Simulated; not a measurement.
For TaN (model structure, started from the NbAs type, I4₁md, No. 109, 4 atoms in the cell), PBE-D3(BJ) (plane waves, PAW) gives:

lattice constant a: 2.896 Å
lattice parameter c: 10.210 Å
cohesive energy: 8.27 eV/atom
band gap: 0.59 eV

Question: What does r²SCAN (plane waves, PAW) give for the same quantities?

Answer: 
- lattice constant a: 2.902 Å (goes up by 0.2 %)
- lattice parameter c: 10.239 Å (rises by 0.3 %)
- cohesive energy: 7.67 eV/atom (drops by 0.60 eV/atom)
- band gap: 0.75 eV (increases by 0.16 eV)

Changes are worked out from the printed values.

Unless a cell is named, each level is at its own relaxed cell (PBE-D3(BJ) 10.70, r²SCAN 10.78 Å³/atom).

Levels without +SOC leave out spin–orbit coupling, which shifts energies and cells of such heavy elements.

Spin–orbit coupling is included only where a level's name says +SOC; with heavier elements it mostly lowers gaps and can invert bands. Density-functional gaps are differences of (generalised) Kohn–Sham levels.

The program's density-functional and Hartree–Fock values are scalar-relativistic unless marked +SOC, with PAW data made under PBE.

A model structure was made by putting elements into a prototype or built by hand; it is no filed structure, need not be a known phase, and can be a saddle point held by its symmetry.
